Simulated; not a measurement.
Results of RPBE (PAW) for MoPt2 (Immm, No. 71).

Settings: plane-wave cutoff 520 eV, no spin polarisation, scalar-relativistic PAW data made under PBE.

Computed at the level's own relaxed cell.

Q: Predict the equilibrium volume per atom.

A: 
* **equilibrium volume per atom**: 15.62 Å³/atom

Note: the relaxation could not lower the start's symmetry, so the cell can be a saddle point above a distorted one; the bulk modulus comes from volumes at which shape and atoms were relaxed.

Spin–orbit coupling is not included.

Static lattice: no zero-point or thermal effects.

The program is a quantum-chemistry and plane-wave code.
